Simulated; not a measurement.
Reference: AlP (F-43m), PBEsol with spin-orbit coupling, rigid bands (plane waves, PAW); axes and stresses refer to this cell.

```yaml
crystal:
  lattice:
    - [0.00000, 2.73525, 2.73525]
    - [2.73525, 0.00000, 2.73525]
    - [2.73525, 2.73525, 0.00000]
  atoms:
    - { symbol: Al, position: [0.00000, 0.00000, 0.00000] }
    - { symbol: P, position: [0.75000, 0.75000, 0.75000] }
```

band gap: 1.43 eV
Seebeck coefficient, p-type 1e19 cm⁻³: 399 μV/K
Seebeck coefficient, n-type 1e19 cm⁻³: -262 μV/K

Q: Change: functional PBE, cell relaxed with it. What happens to band gap, Seebeck coefficient, p-type 1e19 cm⁻³, Seebeck coefficient, n-type 1e19 cm⁻³?

A: band gap goes up to 1.61 eV; Seebeck coefficient, p-type 1e19 cm⁻³ moves little, to 400 μV/K; Seebeck coefficient, n-type 1e19 cm⁻³ moves little, to -268 μV/K.

Q: Change: hydrostatic pressure -2 GPa. What happens to band gap, Seebeck coefficient, p-type 1e19 cm⁻³, Seebeck coefficient, n-type 1e19 cm⁻³?

A: band gap goes up to 1.48 eV; Seebeck coefficient, p-type 1e19 cm⁻³ moves little, to 399 μV/K; Seebeck coefficient, n-type 1e19 cm⁻³ moves little, to -265 μV/K.

Q: Change: hydrostatic pressure 2 GPa. What happens to band gap, Seebeck coefficient, p-type 1e19 cm⁻³, Seebeck coefficient, n-type 1e19 cm⁻³?

A: band gap decreases to 1.39 eV; Seebeck coefficient, p-type 1e19 cm⁻³ moves little, to 399 μV/K; Seebeck coefficient, n-type 1e19 cm⁻³ moves little, to -261 μV/K.

Q: Change: uniaxial stress along [111] of -1 GPa (compression positive). What happens to band gap, Seebeck coefficient, p-type 1e19 cm⁻³, Seebeck coefficient, n-type 1e19 cm⁻³?

A: band gap moves little, to 1.41 eV; Seebeck coefficient, p-type 1e19 cm⁻³ shrinks to 381 μV/K; Seebeck coefficient, n-type 1e19 cm⁻³ moves little, to -263 μV/K.

Q: Change: uniaxial stress along [111] of -2 GPa (compression positive). What happens to band gap, Seebeck coefficient, p-type 1e19 cm⁻³, Seebeck coefficient, n-type 1e19 cm⁻³?

A: band gap decreases to 1.39 eV; Seebeck coefficient, p-type 1e19 cm⁻³ decreases to 360 μV/K; Seebeck coefficient, n-type 1e19 cm⁻³ moves little, to -264 μV/K.

Q: Change: uniaxial stress along [111] of 1 GPa (compression positive). What happens to band gap, Seebeck coefficient, p-type 1e19 cm⁻³, Seebeck coefficient, n-type 1e19 cm⁻³?

A: band gap decreases to 1.39 eV; Seebeck coefficient, p-type 1e19 cm⁻³ drops to 370 μV/K; Seebeck coefficient, n-type 1e19 cm⁻³ moves little, to -262 μV/K.

Seebeck coefficients are for the stated density at 300 K, with one relaxation time for all states and whether or not that doping can be reached. Stresses and pressures are the targets of the relaxation.  The structure type is held under load, also where the real crystal would transform.
